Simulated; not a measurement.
Start of a relaxation of (Ga,Si)(P,Si) alloy cell Ga5P5Si44 (zinc blende start), prepared with a machine-learned potential:

```xyz
54
Lattice="0.0003 8.2172 8.2174 8.2177 -0.0001 8.2178 8.2178 8.2178 -0.0002" Properties=species:S:1:pos:R:3 pbc="T T T"
Ga     0.0186     0.0066    -0.0027
Si     2.7491     2.7349     0.0055
Si     5.4546     5.4520     0.0146
Si     2.7278     0.0114     2.7297
Si     5.4805     2.7395     2.7158
Si     8.2407     5.4609     2.7390
Ga     5.4591     0.0040     5.4632
Si     8.2541     2.7443     5.4585
Si    10.9494     5.4573     5.4725
Si     0.0221     2.7375     2.7319
Si     2.7372     5.4814     2.7274
Ga     5.4620     8.2390     2.7443
Si     2.7268     2.7266     5.4818
Ga     5.4817     5.4695     5.4951
Si     8.2374     8.2299     5.4855
Si     5.4675     2.7532     8.2331
Si     8.2303     5.4786     8.2301
Si    10.9373     8.2185     8.2187
Ga     0.0098     5.4620     5.4668
Si     2.7507     8.2395     5.4543
Si     5.4493    10.9551     5.4911
Si     2.7478     5.4650     8.2438
Si     5.4752     8.2348     8.2254
Si     8.2192    10.9448     8.2297
Si     5.4595     5.4573    10.9366
Si     8.2357     8.2356    10.9365
Si    10.9464    10.9734    10.9686
P      1.4254     1.4193     1.4185
Si     4.1135     4.1060     1.3781
Si     6.8525     6.7503     1.3695
Si     4.0638     1.4180     4.0598
Si     6.8957     4.0630     4.0644
Si     9.5859     6.8480     4.1033
Si     6.8684     1.4721     6.8629
Si     9.5869     4.0993     6.8361
Si    12.2792     6.7976     6.8932
Si     1.4217     4.0652     4.0635
P      3.9774     6.8734     4.1112
Si     6.8930     9.6191     4.1464
Si     4.0643     4.0683     6.8891
Si     6.8888     6.8964     6.8856
Si     9.5882     9.5859     6.8492
Si     6.8473     4.1043     9.5870
Si     9.5919     6.8580     9.5915
Si    12.2865     9.6208     9.5505
Si     1.4613     6.8550     6.8732
P      4.0998     9.5792     6.8319
Si     6.7942    12.2797     6.8956
Si     4.1005     6.8471     9.5852
Si     6.8500     9.5913     9.5873
Si     9.5870    12.3251     9.5936
Si     6.8468     6.8446    12.2190
P      9.6027     9.5874    12.3306
P     12.3223    12.3199    12.3362
```

Computed with PBE (plane waves to 420 eV, PAW). Spin–orbit coupling is left out. Its k-point mesh 2×2×2 shifted by 0.5, 0.5, 0.5, Fermi–Dirac width 0.01 eV.

Held fixed: nothing of the cell; free forces relaxed under 0.03 eV/Å.

Q: What does it relax into, and how much energy is released?

A: The energy falls by 0.758 eV, and the end has space group P1.

```xyz
54
Lattice="-0.0252 8.2027 8.2001 8.2090 -0.0289 8.2038 8.2060 8.2034 -0.0259" Properties=species:S:1:pos:R:3 pbc="T T T"
Ga    -0.0363    -0.0097    -0.0212
Si     2.7224     2.7341     0.0359
Si     5.4546     5.4564     0.0097
Si     2.7401     0.0539     2.7349
Si     5.4655     2.7182     2.7419
Si     8.1970     5.4443     2.7075
Ga     5.4509    -0.0010     5.4477
Si     8.1636     2.7040     5.4557
Si    10.9599     5.4797     5.4753
Si     0.0562     2.7534     2.7350
Si     2.7113     5.4735     2.7566
Ga     5.4632     8.1834     2.6959
Si     2.7318     2.7189     5.4587
Ga     5.4441     5.4286     5.4727
Si     8.2263     8.2237     5.4782
Si     5.4441     2.7296     8.1677
Si     8.1844     5.4730     8.2076
Si    10.9256     8.1882     8.1687
Ga    -0.0211     5.4444     5.4263
Si     2.6895     8.1108     5.4529
Si     5.5101    10.9598     5.4739
Si     2.7278     5.4339     8.1815
Si     5.4848     8.1810     8.1964
Si     8.1884    10.9176     8.1751
Si     5.4973     5.4792    10.9220
Si     8.1566     8.1484    10.9056
Si    10.9294    10.9124    10.8880
P      1.3718     1.3556     1.3626
Si     4.1403     4.1169     1.3929
Si     6.8391     6.7809     1.3657
Si     4.0896     1.3856     4.1021
Si     6.8656     4.0800     4.0495
Si     9.5609     6.8379     4.0536
Si     6.8235     1.3681     6.8358
Si     9.5682     4.0549     6.7935
Si    12.3418     6.8146     6.8480
Si     1.3960     4.0838     4.1140
P      4.0450     6.8528     4.0820
Si     6.8585     9.5562     4.0766
Si     4.0640     4.0701     6.8445
Si     6.8423     6.8544     6.7928
Si     9.5848     9.5700     6.8102
Si     6.8224     4.0392     9.5527
Si     9.6004     6.8356     9.5657
Si    12.3148     9.5432     9.5286
Si     1.3546     6.8116     6.8619
P      4.0691     9.5550     6.7904
Si     6.8023    12.3329     6.8690
Si     4.0378     6.8217     9.5521
Si     6.8192     9.6042     9.5631
Si     9.5392    12.3239     9.5597
Si     6.8191     6.8263    12.3241
P      9.5626     9.5422    12.3080
P     12.2921    12.2820    12.3063
```
